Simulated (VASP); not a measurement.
## SiC: energy against the displacement of an atom

SiC (wurtzite, P6_3mc, 10.160 Å³/atom and stress up to 0.23 GPa in the relaxed cell, c along z) under a displacement u of the C atom at (1.529, 0.883, 1.883) Å, one of the 4 atoms in the cell, and of all its periodic images, along (1, 0, 0). LDA in VASP (plane waves, PAW), 600 eV, 12×12×6 Γ-centred mesh, Gaussian smearing 0.05 eV; the cell and the other atoms are held.

Here q stands for square of the displacement and y for E less E0.

```csv
square of the displacement (Å²),E less E0 (meV/cell)
0.0000,0.0
0.0004,4.0
0.0016,15.8
0.0049,48.6
0.0324,?
```

Q: Fit y against q with a straight line, and predict the withheld value at q = 0.0324.

A: Means: q 0.0017250, y 17.10. About the means, the sum of products is 0.14703 and the sum of squares of q is 1.4827e-5; the slope is their ratio. Least squares gives y = -0.01 + 9916·q. Residuals (row less fit): 0.01, 0.04, -0.06, 0.02; standard error 0.05 (degrees of freedom: 2). A mirror plane normal to the displacement makes the energy the same for u and −u. Twice the slope is the force constant of this zone-centre displacement, 19.83 ± 0.03 eV/Å². At the withheld row, y = -0.01 + 9916 × 0.0324 = 321.27 meV/cell. The calculation gives 326.2 meV/cell, 4.93 meV/cell above the prediction (1.5 % of the range of y in the table). The row lies outside the fitted rows, so this is an extrapolation. The scatter of the fitted rows lies at the last printed digit.

A polynomial of degree 2 through the 6 other runs of the series gives 326.2 there, so most of the miss is curvature that the fit leaves out. SiC is here the rare 2H polytype. Rows are the converged runs of the series near zero and its far end, less any whose ions stayed unrelaxed beside relaxed ones; series whose fitted rows scatter by over a few per cent of the range, as at a crossing or softening among them, aren't shown in this form. Most that stay on the fit to the last digits aren't either.
